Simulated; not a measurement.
Computed paths: interstitial Na in CaS (Fm-3m), charge state +1

Defect: interstitial Na in CaS (Fm-3m), charge state +1. These are PBE, PAW (plane waves to 420 eV) values and carry that method's errors.

64-site cell at the relaxed PBE lattice, the Γ point alone, smearing 0.01 eV, spin-restricted, no finite-size correction. Static, classical nuclei. The charge state is imposed; whether it is stable for some Fermi level was not computed. Sites that were not tried may lie lower.

Barriers: single points on a 2×2×2 k-point mesh shifted by half a step at the bands' geometries (they differ from the bands' own by up to 0.06 eV, and are uncertain by about as much).

```json
[
 {"Route": "several atoms move together, Na the farthest", "Start site over the lowest site run (eV)": "0.00", "Hop (Å)": "2.85", "Forward barrier (eV)": "1.15", "Backward barrier (eV)": "1.15", "Neighbours at the start": "4 Ca at 2.79; 4 S at 2.51 Å", "Neighbours at the saddle": "2 Ca at 2.59; 2 S at 2.36 Å", "Saddle order": "not checked, on a symmetry element", "Forward, on the band's own sampling (eV)": "1.09"}
]
```

Paths come from nudged elastic bands with a climbing image.  A band can be held on a symmetry element, so unchecked saddle points there may be too high.

The whole set of runs took around 1.0 core-hours (rough).
